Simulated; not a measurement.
Consider AgBr in the rock salt structure (space group Fm-3m, No. 225; a = 5.841 Å). Axes: x, y, z lie along the cube axes.

Level of theory: PBE, without spin-orbit coupling.

A first run, uniaxial strain ε_yy = +1.39 %, gives secant values C11 ≈ 47 GPa and C12 ≈ 30 GPa from its stress. A second run applies isotropic strain +1.50 %.

Q: What does linear elasticity predict for the bulk modulus −ΔP/(ΔV/V₀) in the second run, and what does the run give?

A: Linear elasticity: (C11 + 2 C12)/3 = 36 GPa. The run gives 34 GPa; any difference comes from nonlinear terms at these strains and numerical noise.

No phonon test of stability was made.
